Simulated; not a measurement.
Take WSi2 (space group I4/mmm, No. 139; relaxed with 0.1 eV smearing) as the base.

```yaml
crystal:
  lattice:
    - [-1.61459, 1.61459, 3.93512]
    - [1.61459, -1.61459, 3.93512]
    - [1.61459, 1.61459, -3.93512]
  atoms:
    - { symbol: W, position: [0.00000, 0.00000, 0.00000] }
    - { symbol: Si, position: [0.33452, 0.33452, 0.00000] }
    - { symbol: Si, position: [0.66548, 0.66548, 0.00000] }
```

Cartesian axes are those of the cell as printed.

All numbers come from PBE, PAW, 420 eV (spin-orbit coupling left out), earlier PAW set.

Strains are applied to the cell and any free atomic positions relax; under biaxial strain the out-of-plane vector relaxes too.

One change was made to it. Results:

The energy increases by 6.8 meV/atom; the volume per atom rises by 0.29 Å³, from 13.68 Å³ to 13.97 Å³; the pressure (mean of the normal stresses, compression positive) goes from zero to -4.0 GPa.

Problem. What was done to the base?
(A) tensor shear ε_xy = +0.87 %
(B) biaxial strain −4.54 %, plane normal [001], relaxed out of plane
(C) biaxial strain +4.10 %, plane normal [001], relaxed out of plane
(D) biaxial strain +1.28 %, plane normal [001], relaxed out of plane

Solution. D, biaxial strain +1.28 %, plane normal [001], relaxed out of plane. For comparison, the energy relative to the base in the other runs: tensor shear ε_xy = +0.87 % gives +2.6 meV/atom; biaxial strain −4.54 %, plane normal [001], relaxed out of plane gives +96 meV/atom; biaxial strain +4.10 %, plane normal [001], relaxed out of plane gives +65 meV/atom.

Whether these cells are dynamically stable was not tested. The final runs are not spin-polarised.
